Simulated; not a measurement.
Bond-angle distributions (per cent of the angles at each element, bins of 10°) of a relaxed model of amorphous gallium oxide (Ga₂₈O₄₂) at 4.75 g/cm³. These are PBE, scalar-relativistic without spin-orbit coupling (plane waves to 420 eV, PAW) values and carry that method's errors.

A CHGNet melt-quench gave the starting glass, which DFT then relaxed. O atoms were pushed apart under 1.9 Å during the dynamics, to hinder bonds among them. The hot cell started wider than the set density and was brought back towards it in steps. It is the lowest in DFT energy of 2 quenches. It is a model cell: composition and starting density were chosen by hand, and all elements were melted together. No dispersion term was used. Its density started from a set value of 4.56 and ended at 4.75 g/cm³. The simulated quench (nominally 53 K/ps over its main leg) is rapid and tends to freeze in more defects than a deposited or slowly cooled glass has. Values belong to this one cell and scatter from quench to quench. Volume and shape were free in the relaxation.

Cut-offs for bonds: Ga-Ga 2.68 Å, Ga-O 2.30 Å, O-O 1.58 Å. Two cations that share two anions don't count as bonded, nor two that share one unless they lie closer than Ga-Ga 2.61 Å.

| angle (°) | at Ga | at O |
|---|---|---|
| 50-60 | 0 | 0 |
| 60-70 | 0 | 0 |
| 70-80 | 3 | 0 |
| 80-90 | 13 | 0 |
| 90-100 | 24 | 18 |
| 100-110 | 20 | 10 |
| 110-120 | 18 | 31 |
| 120-130 | 9 | 31 |
| 130-140 | 5 | 7 |
| 140-150 | 1 | 3 |
| 150-160 | 2 | 1 |
| 160-170 | 4 | 0 |
| 170-180 | 0 | 0 |

They go with these counts of neighbours within the cut-offs, cation contacts included: Ga mean 4.4, most often 4; O mean 2.9, most often 3.
